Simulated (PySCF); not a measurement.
PySCF 2.14.0, R2SCAN/def2-svp, df: Ga2(mu-Cl)2(F)4 ([F][Ga]([F])[Cl].[F][Ga]([F])[Cl]), 8 atoms. The geometry is a generated start, not checked to be a minimum at this level.

| Item | Value |
|---|---|
| task | energy |
| method | r2scan |
| basis | def2-svp |
| two-electron scheme | density fitting |
| mol.max_memory | 3000 MB |
| mf.max_cycle | 100 |
| mf.init_guess | minao (default) |
| mf.DIIS | CDIIS (default) |
| mf.diis_space | 8 (default) |
| mf.conv_tol | 1e-09 (default) |
| mf.grids.level | 3 (default) |
| basis functions | 156 |
| grid points | 136616 |

```xyz
8

Ga     1.5758    -0.0019    -0.0079
Ga    -1.5767     0.0010     0.0120
Cl     0.0025     1.6032     0.0360
F      2.6492     0.0111     1.3648
F      2.5755    -0.0181    -1.4327
Cl    -0.0012    -1.6104     0.0314
F     -2.6311    -0.0173     1.4009
F     -2.5940     0.0324    -1.4046
```

One run each on 2 threads, 1 BLAS thread. Values of level_shift (Hartree) tried: 0 (default), 0.1, 0.3, 1.

### Question
Predict the course of the Fock builds along this series.

### Answer
Fewest Fock builds, within one of each other: 0 (default) with 13, 0.1 with 13. The count rises to 32 at 1. All converge to one solution.

```
level_shift (Hartree)  Fock builds            end
---------------------  -----------  -------------
0 (default)                     13  same solution
0.1                             13  same solution
0.3                             16  same solution
1                               32  same solution
```
